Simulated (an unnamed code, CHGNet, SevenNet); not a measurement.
**TeO2 (P4₁2₁2, No. 92): properties by level of theory**

```
level (code)     equilibrium lattice constant a (Å)  lattice parameter c (Å)
---------------  ----------------------------------  -----------------------
CHGNet 0.3.0                             (withheld)               (withheld)
CHGNet-r²SCAN                                 4.927               (withheld)
SevenNet-l3i5                            (withheld)                    7.618
PBEsol (unnamed code)                               4.838                    7.470
```

**Question.** What belongs in the gaps?

**Answer.** 
- CHGNet 0.3.0, equilibrium lattice constant a (Å): 5.086
- CHGNet 0.3.0, lattice parameter c (Å): 7.427
- CHGNet-r²SCAN, lattice parameter c (Å): 7.680
- SevenNet-l3i5, equilibrium lattice constant a (Å): 4.973

The unnamed code's density-functional and Hartree–Fock values are scalar-relativistic unless marked +SOC, with PAW data made under PBE.

The unnamed code is a program for electronic structure.
